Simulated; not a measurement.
## How far PBE and PBEsol part for Cu3N, N → P

Base system: Cu3N (space group Pm-3m, No. 221; a = 3.827 Å).

(Cell as relaxed with PBE.)

Levels (PAW): PBE (420 eV, no spin-orbit coupling); PBEsol (420 eV, spin-orbit coupling left out).

Each level relaxes its own structure.

```csv
base,PBE,PBEsol
volume per atom,14.01 Å³,13.34 Å³
lattice parameter a,3.827 Å,3.765 Å
band gap,0.22 eV,zero
```

Perturbation: full substitution N → P; the structure is relaxed again.

| quantity | PBE | PBEsol |
|---|---|---|
| lattice parameter a | 4.388 Å | ___ |
| band gap | 0.61 eV | ___ |

Question: Predict the PBEsol column.

Answer: 
- lattice parameter a, PBEsol: 4.318 Å
- band gap, PBEsol: 0.39 eV

PBE's lattice parameter a lies 0.070 Å above PBEsol's (1.6 %); PBE's band gap lies 0.22 eV above PBEsol's. Neither level is exact; PBEsol is the comparison here, not a measurement.

Whether these cells are dynamically stable was not tested. As relaxed here, Cu3P is a hypothetical phase, not in the database extracts checked. The final runs are not spin-polarised. Gaps under 0.05 eV, about the width of the smearing, are given as zero. The zero or small gap of Cu3N can change with the level of theory.
